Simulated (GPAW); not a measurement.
**A short convergence ladder for ZnS (P3m1, 4 atoms in the cell)**

```yaml
crystal:
  lattice:
    - [1.90045, -3.29168, 0.00000]
    - [1.90045, 3.29168, 0.00000]
    - [0.00000, 0.00000, 6.22870]
  atoms:
    - { symbol: Zn, position: [0.66667, 0.33333, 0.50803] }
    - { symbol: Zn, position: [0.33333, 0.66667, 0.00000] }
    - { symbol: S, position: [0.66667, 0.33333, 0.87500] }
    - { symbol: S, position: [0.33333, 0.66667, 0.37500] }
```

Base method: PBEsol, GPAW PAW datasets PBEsol (made by gpaw-setup) (plane waves; GPAW 25.7.0).

Base settings: mode = pw; ecut = 800 eV; xc = PBEsol; kpts = 3 3 2; mesh shift (steps) = 0 0 0; occupations.name = fermi-dirac; occupations.width = 0.02 eV; nbands = -8; convergence.forces = 0.001 eV/Å; convergence.bands = -6.

Core times come from one kind of shared machine, to one figure; runs under 30 s give none.

**The relaxed cell against the cutoff**

On ZnS (P6_3mc, 4 atoms in the cell): atoms on their sites.

In this ladder: convergence.density = 1e-05 e/electron; optimizer = LBFGS; fmax = 0.03 eV/Å.

The mesh stays at the base's, so the ladder's end is converged at best in this setting alone.

Only quantities that move along the ladder and can be compared are tabulated; the gap is left out on so coarse a mesh.

| ecut | relaxed volume (Å³/atom) | relaxation steps | core time / last (rough) |
|---|---|---|---|
| 400 eV | 19.128 | 5 | 0.2 |
| 480 eV | 19.319 | 4 | 0.3 |
| 560 eV | 19.365 | 4 | 0.3 |
| 680 eV | 19.373 | 4 | 0.3 |
| 800 eV | 19.368 | 4 | 0.5 |
| 960 eV | 19.371 | 4 | 0.5 |
| 1200 eV | 19.380 | 4 | 0.7 |
| 1600 eV | 19.376 | 4 | 1 |

Coarsest ecut that holds the relaxed volume within 0.039 Å³/atom of the last step, with all finer ones: 560 eV, at about 0.3 of the last step's time; the step before is off by 0.057 Å³/atom.

At the lowest cutoff the cell relaxes to a volume 1.3 % smaller than at the highest.

On the base run: the starting cell has typed, rounded lattice constants, without a prior relaxation at this level. Its lattice was rescaled by up to half a per cent. One atom was moved a little off its site on purpose.
